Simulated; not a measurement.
**(GaN)n/(MgO)m (11-20) superlattices, wurtzite type**

Atoms and period relaxed at a fixed in-plane lattice; gaps on the mesh and listed points. Materials are held in the type named, stable or not.

Calculation: PBE (plane waves to 420 eV, PAW). Spin–orbit coupling is left out; PBE gaps are too small against experiment.

```
n/m  in-plane lattice  period (Å)  PBE gap (eV)
---  ----------------  ----------  ------------
2/6               GaN       13.23          2.05
7/7               GaN         ___          1.70
8/2               GaN       16.22          1.74
3/1               ZnO        6.46          1.60
3/5               ZnO       13.01          1.81
```

### Question
Some entries are withheld; supply them.

### Answer

- 7/7, period (Å): 22.93
